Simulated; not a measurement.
Unnamed-code run on a (101) slab of Rh (cut from a parent of space group no. 225; 12 atoms in the cell): self-consistent single point.

Computed with PBEsol with spin-orbit coupling, PAW files made with PBE (plane waves; the unnamed code).

```yaml
crystal:
  lattice:
    - [3.80597, 0.00000, 0.00000]
    - [0.00000, 5.38245, 0.00000]
    - [0.00000, 0.00000, 22.72810]
  atoms:
    - { symbol: Rh, position: [0.01285, 0.44866, 0.40960] }
    - { symbol: Rh, position: [0.52216, 0.21673, 0.34699] }
    - { symbol: Rh, position: [0.98771, 0.95792, 0.41337] }
    - { symbol: Rh, position: [0.48844, 0.69454, 0.35233] }
    - { symbol: Rh, position: [0.97133, 0.96081, 0.52932] }
    - { symbol: Rh, position: [0.51286, 0.69243, 0.47065] }
    - { symbol: Rh, position: [0.98746, 0.46775, 0.52677] }
    - { symbol: Rh, position: [0.49171, 0.19791, 0.46920] }
    - { symbol: Rh, position: [0.99878, 0.44070, 0.64590] }
    - { symbol: Rh, position: [0.50308, 0.21906, 0.59462] }
    - { symbol: Rh, position: [0.99748, 0.96453, 0.64783] }
    - { symbol: Rh, position: [0.52614, 0.73897, 0.59342] }
```

Reference input (self-consistent single point, DFT, PBEsol, plane waves, PAW files made with PBE): basis.ecutwfc = 30.9 Ry; kpoints.mp_grid.grid = 5 4 1; hamiltonian.xc = pbesol; hamiltonian.pseudopotentials = {kind: paw} (the program's default PAW files); scf.occupations.method = fermi_dirac; scf.occupations.width = 0.0073 Ry. This run's input differs from it in these lines:

Unnamed-code input:
```diff
@@ -28,3 +28,6 @@
     paw: { folder: ./paw }
-    kind: paw
+    kind: paw_fr
+magnetization:
+  noncollinear: true
+  spin_orbit: true
 scf:
```

The program printed (abridged):

```
SCF iter   1: F=—  HF=-76085.314649 eV  |F-HF|=—  |Δ(HF+E_count)|=         —  Δρ=6.47e-2  dr2=2.65e1  dr2_m=0.00e0 (ungated)  ethr=3.10e-3  |M|=0.00e0 ∫|m|=0.00e0 μB  |m|>n=0.0e0 m-floor=0.0e0 τ_xc=0.0e0  β_m=1.00  ⟨swp⟩=10.3  Hψ=15038  notcnv=0  defer=82
all-band conjugate gradients solve this SCF's bands
preconditioner: auto → LDOS
spin=Noncollinear: LDOS preconditioning applied to the charge; magnetization (m_x, m_y, m_z) channels mix plain (no charge-response kernel on spin).
   [... lines left out ...]
SCF iter  11: F=—  HF=-76078.641054 eV  |F-HF|=—  |Δ(HF+E_count)|=   2.20e-7  Δρ=5.29e-6  dr2=1.73e-7  dr2_m=0.00e0 (ungated)  ethr=7.83e-10  |M|=0.00e0 ∫|m|=0.00e0 μB  |m|>n=0.0e0 m-floor=0.0e0 τ_xc=0.0e0  β_m=0.64  ⟨swp⟩=2.0  Hψ=3783  notcnv=0  defer=136
SCF iter  12: F=-76078.641054 eV  HF=-76078.641054 eV  |F-HF|=3.83e-8  |Δ(HF+E_count)|=   2.47e-7  Δρ=2.20e-6  dr2=3.26e-8  dr2_m=0.00e0 (ungated)  ethr=4.90e-11  |M|=0.00e0 ∫|m|=0.00e0 μB  |m|>n=0.0e0 m-floor=0.0e0 τ_xc=0.0e0  ⟨swp⟩=16.3  Hψ=11683  notcnv=0
SCF 1 converged in 12 iterations: F = -76078.641054 eV  dr2 = 3.26e-8
the last check of whether an eigenvalue changes by more than its tolerance under the output density was not made (no_room)
Magnetization: |M| = 0.0000 μB,  M = (+0.0000, +0.0000, +0.0000) μB
Absolute magnetization: 0.0000 μB (∫|m|)
  site 0: m = (+0.0000, +0.0000, +0.0000) μB, |m| = 0.0000 μB  (R = 1.07 Å)
  site 1: m = (+0.0000, +0.0000, +0.0000) μB, |m| = 0.0000 μB  (R = 1.06 Å)
  site 2: m = (+0.0000, +0.0000, +0.0000) μB, |m| = 0.0000 μB  (R = 1.08 Å)
  site 3: m = (+0.0000, +0.0000, +0.0000) μB, |m| = 0.0000 μB  (R = 1.06 Å)
  site 4: m = (+0.0000, +0.0000, +0.0000) μB, |m| = 0.0000 μB  (R = 1.05 Å)
  site 5: m = (+0.0000, +0.0000, +0.0000) μB, |m| = 0.0000 μB  (R = 1.04 Å)
  site 6: m = (+0.0000, +0.0000, +0.0000) μB, |m| = 0.0000 μB  (R = 1.04 Å)
   [... lines left out ...]
Free energy (F): -76078.641054 eV
Fermi energy:    4.822271 eV
   [... lines left out ...]
  atom  12  Rh    -1.33011742    -1.83783397    -0.13525138
--- Stress (GPa, compression-positive) ---
       -3.878241       0.260112       0.314148
        0.260112      -4.541232      -0.107175
        0.314148      -0.107175      -4.481841
  P = ⅓ Tr σ = -4.3004 GPa (-43.004 kbar)
  The stress holds the Pulay correction. Without it, at fixed plane waves, as pw.x and ABINIT print it: P = -4.3578 GPa
```

The run converged in 12 iterations. No starting moments were set, so the exchange–correlation magnetic field was held at zero: the zero moments printed are imposed, not a test of whether the slab is magnetic. Against the reference run the largest force moves little (2.274 to 2.273 eV/Å).

The starting cell comes from a database of computed structures (which also holds hypothetical and non-ambient phases and stackings), without a prior relaxation at this level. The slab is cut from that crystal, and its faces are unrelaxed. Its atoms were displaced at random. Forces in this geometry exceed 1 eV/Å.

Cost on one core of a shared machine: roughly 9 min.
